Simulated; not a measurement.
Consider AlAs in the zinc blende structure (space group F-43m, No. 216; a = 5.6765 Å).

It is then changed as follows: Ga takes the place of Al on all its sites; the structure is relaxed again.

Levels (PAW, earlier PAW set): r2SCAN (500 eV, no spin-orbit coupling); HSE06+SOC (420 eV, with spin-orbit coupling).

The geometry is relaxed with r2SCAN.

```
Property                                   Result
----------------------------  -------------------
r2SCAN valence-band top at Γ  0.00, 0.00, 0.00 eV
r2SCAN band gap                           0.97 eV
```

Question: How does going to HSE06+SOC change the valence-band top at Γ and band gap?

Answer: The valence-band top at Γ (three highest Kramers pairs, from the VBM) goes from 0.00, 0.00, 0.00 eV to 0.00, 0.00, -0.36 eV; the band gap grows by 0.28 eV (0.97 eV → 1.25 eV). The threefold valence maximum splits by Δso ≈ 0.36 eV.

Single points use the geometry relaxed with r2SCAN. The spin-orbit shifts are approximate. Whether these cells are dynamically stable was not tested.
